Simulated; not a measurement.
# A computed series for ZnAu: element substitutions

Start from ZnAu in the CsCl type structure (space group Pm-3m, No. 221; a = 3.187 Å).

Each row replaces one element on all its sites; cell and atoms are relaxed.

Levels (PAW): PBE (420 eV, scalar-relativistic without spin-orbit coupling); PBEsol (420 eV, without spin-orbit coupling).

The base cell above is that of PBE; each level relaxes its own structures.

```csv
case,"lattice parameter a, PBE","lattice parameter a, PBEsol"
Au → Cu,2.964 Å,2.908 Å
Zn → Ge,3.353 Å,3.293 Å
Au → P,3.151 Å,3.098 Å
```

PBE lies above PBEsol in every row, by 0.053 Å to 0.061 Å. They put the cases in the same order.

No phonon test of stability was made. As relaxed here, AuGe and ZnP are hypothetical phases, not in the database extracts checked. All final runs are without spin polarisation. An odd electron count without spin: ZnCu, ZnAu, AuGe and ZnP.
